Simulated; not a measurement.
Pressure series in PbS

Start from PbS (space group P6_3/mmc, No. 194).

```
CELL_PARAMETERS angstrom
      4.95072     0.00000     0.00000
     -2.47536     4.28745     0.00000
      0.00000     0.00000     5.91587
ATOMIC_POSITIONS crystal
  Pb 0.66667 0.33333 0.25000
  Pb 0.33333 0.66667 0.75000
  S  0.66667 0.33333 0.75000
  S  0.33333 0.66667 0.25000
```

Cell and atoms are relaxed at each pressure.

Level of theory: PBEsol (PAW; 420 eV plane waves; no SOC).

Problem. Only one of these has a direct gap. Which?
(A) P = 75 GPa
(B) P = 15 GPa
(C) P = 50 GPa
(D) P = −2 GPa

Solution. D, P = −2 GPa. Computed: P = 15 GPa: indirect, H → k = (0.125, 0.125, 0.167) in the run's primitive reciprocal basis; P = −2 GPa: direct at H; P = 50 GPa and P = 75 GPa: metallic, no gap

Spin-orbit coupling is missing from the scalar runs, and it is large for Pb. The runs under pressure started in P6_3/mmc and kept that symmetry, so stability against distortions is untested there. So far from ambient conditions the real material may have changed phase. The base started in P6_3mc and relaxed to P6_3/mmc at this level. This is not the ambient-pressure structure of PbS.
